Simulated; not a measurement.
Take BaO in the rock salt structure (space group Fm-3m, No. 225; a = 5.573 Å) as the base. Axes: x, y, z lie along the cube axes.

All numbers come from PBE (plane waves to 420 eV, PAW, spin-orbit coupling left out).

A first run, uniaxial strain ε_yy = −0.58 %, gives secant values C11 ≈ 120 GPa and C12 ≈ 47 GPa from its stress. A second run applies isotropic strain +2.21 %.

Question: What does linear elasticity predict for the bulk modulus −ΔP/(ΔV/V₀) in the second run, and what does the run give?

Answer: Linear elasticity: (C11 + 2 C12)/3 = 71 GPa. The run gives 58 GPa; any difference comes from nonlinear terms at these strains and numerical noise.

Stability against distortions was not tested.

The program is a quantum-chemistry and plane-wave code.
